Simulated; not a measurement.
## Si under a change: pressure 18 GPa

Consider Si in the diamond structure (space group Fd-3m, No. 227; a = 5.444 Å).

Now apply this change: a hydrostatic pressure of 18 GPa.

Calculations: unnamed code, r2SCAN, PAW, cutoff 500 eV, without spin-orbit coupling, earlier PAW set. Γ-centred 10×10×10 mesh, Fermi–Dirac width 0.05 eV.

| quantity | base | changed | shift |
|---|---|---|---|
| volume per atom | 20.17 Å³ | 17.55 Å³ | -2.62 Å³ |
| density | 2.31 g/cm³ | 2.66 g/cm³ | +0.35 g/cm³ |
| lattice parameter a | 5.444 Å | 5.197 Å | -0.247 Å |
| shortest interatomic distance | 2.357 Å | 2.250 Å | -0.107 Å |
| enthalpy H = E + PV relative to the base's energy | – | +2.10 eV/atom | – |
| band gap | 0.78 eV | 0.49 eV | -0.282 eV |
| smallest direct gap | 2.74 eV | 2.78 eV | +0.04 eV |
| width of the top valence band | 4.00 eV | 4.65 eV | +0.65 eV |
| electron mass | 0.91 mₑ along k, 0.19 mₑ across (off the special points) | 0.92 mₑ along k, 0.18 mₑ across (off the special points) | – |
| hole mass (degenerate bands, along [100]) | 0.17, 0.25, 0.25 mₑ (at Γ) | 0.22, 0.23, 0.23 mₑ (at Γ) | – |

Final structure:

```
CELL_PARAMETERS angstrom
      0.00000     2.59864     2.59864
      2.59864     0.00000     2.59864
      2.59864     2.59864     0.00000
ATOMIC_POSITIONS crystal
  Si 0.50000 0.50000 0.50000
  Si 0.75000 0.75000 0.75000
```

Cost of the whole job for the changed cell (relaxation, final SCF and bands): roughly 15 core-seconds.

Load acts through the strain it causes; cell and atoms are relaxed under it. Masses are band curvatures over ±0.01 Å⁻¹ around the edge. Along k means along the line from Γ to the band edge. Whether these cells are dynamically stable was not tested. Measured, Si leaves this structure (for the β-tin structure) near 12 GPa (room temperature; as listed in arXiv:1906.07825).
